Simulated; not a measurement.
Starting structure for the (111)A surface of zinc-blende BP, B-terminated, 2x2 with 2 H on 4 top atoms (bottom of the slab: 3 H on 4 bottom sites).

```
CELL_PARAMETERS angstrom
      6.43241     0.00000     0.00000
     -3.21621     5.57063     0.00000
      0.00000     0.00000    30.00000
ATOMIC_POSITIONS crystal
  P  0.00000 0.00000 0.31782
  P  0.50000 0.00000 0.31782
  P  0.00000 0.50000 0.31782
  P  0.50000 0.50000 0.31782
  B  0.33333 0.16667 0.33971
  B  0.83333 0.16667 0.33971
  B  0.33333 0.66667 0.33971
  B  0.83333 0.66667 0.33971
  P  0.33333 0.16667 0.40536
  P  0.83333 0.16667 0.40536
  P  0.33333 0.66667 0.40536
  P  0.83333 0.66667 0.40536
  B  0.16667 0.33333 0.42724
  B  0.66667 0.33333 0.42724
  B  0.16667 0.83333 0.42724
  B  0.66667 0.83333 0.42724
  P  0.16667 0.33333 0.49289
  P  0.66667 0.33333 0.49289
  P  0.16667 0.83333 0.49289
  P  0.66667 0.83333 0.49289
  B  0.00000 0.00000 0.51478
  B  0.50000 0.00000 0.51478
  B  0.00000 0.50000 0.51478
  B  0.50000 0.50000 0.51478
  P  0.00000 0.00000 0.58043
  P  0.50000 0.00000 0.58043
  P  0.00000 0.50000 0.58043
  P  0.50000 0.50000 0.58043
  B  0.33333 0.16667 0.60231
  B  0.83333 0.16667 0.60231
  B  0.33333 0.66667 0.60231
  B  0.83333 0.66667 0.60231
  P  0.33333 0.16667 0.66796
  P  0.83333 0.16667 0.66796
  P  0.33333 0.66667 0.66796
  P  0.83333 0.66667 0.66796
  B  0.16667 0.33333 0.68984
  B  0.66667 0.33333 0.68984
  B  0.16667 0.83333 0.68984
  B  0.66667 0.83333 0.68984
  H  0.00000 0.00000 0.26982
  H  0.50000 0.00000 0.26982
  H  0.00000 0.50000 0.26982
  H  0.16667 0.33333 0.73018
  H  0.66667 0.33333 0.73018
```

The numbers are results of PBE (plane waves to 420 eV, PAW), not measurements.

Model: 45-atom slab, 13.8 Å thick at the start with caps and adatoms (thin: gaps and levels are the slab's own), 4x4x1 mesh, Fermi-Dirac 0.025 eV, dipole correction, 8 atoms held, the rest relaxed; held to the start's symmetry, so lower structures may exist; spin-polarised, no spin-orbit, no U. Held atoms (counted from 1): 9, 10, 11, 12, 13, 14, 15, 16.

Which atoms move most when this structure relaxes, how far, and what energy is gained?

the energy falls by 1.11 eV. The run ends with a moment of 1.0 μB a cell, a value that depends on the mesh. It is one candidate, not shown to be the stable structure of the face. Moves over a fifth of the largest (Å, atoms counted from 1):

```json
[
 {"atom": "B39", "Δx": "0.00", "Δy": "-0.01", "Δz": "-0.31"},
 {"atom": "B40", "Δx": "0.00", "Δy": "-0.01", "Δz": "-0.31"},
 {"atom": "P4", "Δx": "0.00", "Δy": "0.00", "Δz": "-0.16"},
 {"atom": "H41", "Δx": "0.00", "Δy": "0.00", "Δz": "0.08"},
 {"atom": "H42", "Δx": "0.00", "Δy": "0.00", "Δz": "0.08"},
 {"atom": "H43", "Δx": "0.00", "Δy": "0.00", "Δz": "0.08"},
 {"atom": "P1", "Δx": "0.01", "Δy": "-0.01", "Δz": "0.07"},
 {"atom": "P2", "Δx": "-0.01", "Δy": "-0.01", "Δz": "0.07"},
 {"atom": "P3", "Δx": "0.00", "Δy": "0.02", "Δz": "0.07"},
 {"atom": "P35", "Δx": "0.00", "Δy": "-0.04", "Δz": "0.05"},
 {"atom": "P36", "Δx": "0.00", "Δy": "-0.04", "Δz": "0.05"}
]
```

Path of the relaxation:

```
step  E − E_final (eV)
----  ----------------
1                1.107
2                0.178
3                0.008
4                0.008
5                0.000
6                0.000
```
